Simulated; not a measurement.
## A computed series for PbTiO3: element substitutions

Take PbTiO₃ (space group P4mm, No. 99; a = 3.8604 Å, c = 4.2601 Å) as the base.

Each row replaces one element on all its sites; cell and atoms are relaxed.

Calculations: unnamed code, PBEsol, PAW, cutoff 420 eV, no spin-orbit coupling.

```tsv
case	c/a ratio	lattice parameter a	band gap
base	1.104	3.860 Å	1.70 eV
Pb → C	1.304	3.567 Å	0.78 eV
O → Te	1.034	5.359 Å	zero
Pb → Sb	1.019	3.948 Å	zero
```

With Pb and Te present, leaving out spin-orbit coupling can change the band edges. Whether these cells are dynamically stable was not tested. As relaxed here, TiCO3, TiPbTe3 and TiSbO3 are hypothetical phases, not in the database extracts checked. No Hubbard U is applied, and correlation can decide whether such a compound is a metal. All final runs are without spin polarisation. An odd electron count without spin: TiSbO3. TiPbTe3 has a high density of states at the Fermi level and may be magnetic at this level.
